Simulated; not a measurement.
Start of a relaxation of (Sr,Ba)TiO3 alloy cell Ba3Sr5Ti8O24 (perovskite start), prepared with a machine-learned potential:

```
CELL_PARAMETERS angstrom
      7.98692     7.99338     0.00101
     -8.00699     8.01347     0.00248
     -0.00074     0.00175     7.96763
ATOMIC_POSITIONS crystal
  Sr 0.99912 0.50738 0.00278
  Ba 0.99936 0.50332 0.50233
  Sr 0.24908 0.75799 0.00414
  Sr 0.25039 0.75650 0.50473
  Sr 0.99886 0.00696 0.00511
  Ba 0.99950 0.00376 0.50393
  Ba 0.24941 0.25349 0.00263
  Sr 0.25045 0.25867 0.50321
  Ba 0.49922 0.50293 0.00131
  Sr 0.49833 0.50709 0.50124
  Sr 0.75040 0.75813 0.00349
  Ba 0.74925 0.75329 0.50261
  Sr 0.50072 0.00737 0.00417
  Ba 0.49973 0.00302 0.50319
  Sr 0.75009 0.25630 0.00281
  Sr 0.74910 0.25832 0.50257
  Ti 0.24927 0.50938 0.25387
  Ti 0.24912 0.50939 0.75208
  Ti 0.49784 0.75764 0.25342
  Ti 0.49822 0.75749 0.75773
  Ti 0.24968 0.00678 0.25478
  Ti 0.24981 0.00657 0.75712
  Ti 0.50117 0.25778 0.25345
  Ti 0.50105 0.25769 0.74987
  Ti 0.74947 0.50693 0.24899
  Ti 0.74938 0.50650 0.75274
  Ti 0.00134 0.75799 0.25203
  Ti 0.00097 0.75768 0.75959
  Ti 0.74967 0.00927 0.25195
  Ti 0.74949 0.00918 0.75898
  Ti 0.99828 0.25777 0.25472
  Ti 0.99810 0.25754 0.75716
  O  0.24786 0.49711 0.99920
  O  0.24989 0.49399 0.49920
  O  0.49561 0.74480 0.99868
  O  0.49671 0.74344 0.49773
  O  0.25081 0.99203 0.99889
  O  0.24830 0.99078 0.49851
  O  0.50166 0.24377 0.00102
  O  0.50267 0.24430 0.50113
  O  0.75008 0.49039 0.00079
  O  0.74765 0.49259 0.50067
  O  0.00199 0.74061 0.99945
  O  0.00230 0.74678 0.49783
  O  0.74847 0.99344 0.99979
  O  0.74988 0.99790 0.49856
  O  0.99685 0.24479 0.99903
  O  0.99645 0.24461 0.49866
  O  0.12219 0.36903 0.25155
  O  0.12219 0.36874 0.74841
  O  0.37227 0.61995 0.25376
  O  0.37232 0.61958 0.74430
  O  0.12487 0.86751 0.24292
  O  0.12517 0.86697 0.75600
  O  0.37345 0.11780 0.25070
  O  0.37352 0.11768 0.75104
  O  0.62558 0.36688 0.25401
  O  0.62549 0.36686 0.74855
  O  0.87308 0.61819 0.24240
  O  0.87321 0.61767 0.75813
  O  0.62170 0.86901 0.24217
  O  0.62215 0.86869 0.75735
  O  0.87224 0.11999 0.24259
  O  0.87228 0.11991 0.75711
  O  0.12625 0.62030 0.24710
  O  0.12630 0.62040 0.75159
  O  0.37276 0.86690 0.24675
  O  0.37255 0.86637 0.75119
  O  0.12463 0.11767 0.24745
  O  0.12499 0.11785 0.75258
  O  0.37669 0.36891 0.25881
  O  0.37649 0.36878 0.74263
  O  0.62511 0.61827 0.24923
  O  0.62453 0.61778 0.75006
  O  0.87665 0.86931 0.24025
  O  0.87634 0.86873 0.76016
  O  0.62623 0.11980 0.24497
  O  0.62615 0.11976 0.75654
  O  0.87316 0.36708 0.24811
  O  0.87266 0.36669 0.75227
```

Method: PBE (plane waves to 420 eV, PAW). No spin–orbit coupling; the runs are not spin-polarised. Its k-point mesh 2×2×3, Fermi–Dirac width 0.01 eV.

Held fixed: nothing of the cell; free forces relaxed under 0.03 eV/Å.

### Question
What does it relax into, and how much energy is released?

### Answer
The energy falls by 0.092 eV, and the end has space group P1.

```
CELL_PARAMETERS angstrom
      7.96794     7.97233     0.00041
     -8.00190     8.00629     0.02873
     -0.01410     0.01450     7.96116
ATOMIC_POSITIONS crystal
  Sr 0.99911 0.50640 0.00789
  Ba 0.99895 0.50261 0.50399
  Sr 0.24920 0.75649 0.00716
  Sr 0.25008 0.75547 0.50804
  Sr 0.99894 0.00629 0.00685
  Ba 0.99926 0.00229 0.50451
  Ba 0.24958 0.25259 0.00412
  Sr 0.24989 0.25770 0.50794
  Ba 0.49884 0.50159 0.00405
  Sr 0.49852 0.50607 0.50778
  Sr 0.75009 0.75720 0.00729
  Ba 0.74942 0.75248 0.50425
  Sr 0.50021 0.00610 0.00716
  Ba 0.49974 0.00157 0.50442
  Sr 0.74973 0.25547 0.00718
  Sr 0.74907 0.25691 0.50781
  Ti 0.24946 0.50929 0.25996
  Ti 0.24869 0.50965 0.75815
  Ti 0.49768 0.75757 0.25744
  Ti 0.49813 0.75771 0.76159
  Ti 0.24960 0.00720 0.25849
  Ti 0.24957 0.00688 0.76049
  Ti 0.50081 0.25787 0.26131
  Ti 0.50119 0.25749 0.75763
  Ti 0.74866 0.50696 0.25770
  Ti 0.74963 0.50695 0.76134
  Ti 0.00140 0.75820 0.25575
  Ti 0.00087 0.75777 0.76332
  Ti 0.74947 0.00985 0.25553
  Ti 0.74956 0.00910 0.76269
  Ti 0.99823 0.25817 0.25826
  Ti 0.99784 0.25780 0.76056
  O  0.24817 0.49732 0.99556
  O  0.24967 0.49497 0.49638
  O  0.49605 0.74476 0.99670
  O  0.49746 0.74398 0.49531
  O  0.25093 0.99265 0.99639
  O  0.24849 0.99155 0.49554
  O  0.50113 0.24456 0.99531
  O  0.50265 0.24434 0.49666
  O  0.74981 0.49094 0.99659
  O  0.74806 0.49298 0.49547
  O  0.00199 0.74134 0.99736
  O  0.00177 0.74731 0.49455
  O  0.74844 0.99428 0.99728
  O  0.74989 0.99798 0.49460
  O  0.99740 0.24505 0.99634
  O  0.99677 0.24484 0.49560
  O  0.12216 0.36947 0.24939
  O  0.12260 0.36872 0.74628
  O  0.37185 0.62038 0.25146
  O  0.37257 0.61957 0.74269
  O  0.12501 0.86786 0.24172
  O  0.12509 0.86728 0.75288
  O  0.37398 0.11791 0.24783
  O  0.37314 0.11838 0.74797
  O  0.62573 0.36664 0.24964
  O  0.62494 0.36762 0.74481
  O  0.87269 0.61828 0.24125
  O  0.87339 0.61816 0.75512
  O  0.62212 0.86879 0.24121
  O  0.62231 0.86889 0.75499
  O  0.87246 0.12015 0.24074
  O  0.87248 0.11996 0.75370
  O  0.12587 0.61977 0.24494
  O  0.12632 0.62076 0.74905
  O  0.37358 0.86765 0.24530
  O  0.37299 0.86668 0.74908
  O  0.12470 0.11760 0.24575
  O  0.12545 0.11841 0.75013
  O  0.37641 0.36912 0.25557
  O  0.37655 0.36892 0.74053
  O  0.62507 0.61842 0.24769
  O  0.62464 0.61765 0.74811
  O  0.87665 0.86934 0.23886
  O  0.87624 0.86898 0.75720
  O  0.62571 0.11972 0.24183
  O  0.62656 0.12011 0.75222
  O  0.87396 0.36782 0.24511
  O  0.87293 0.36706 0.74920
```
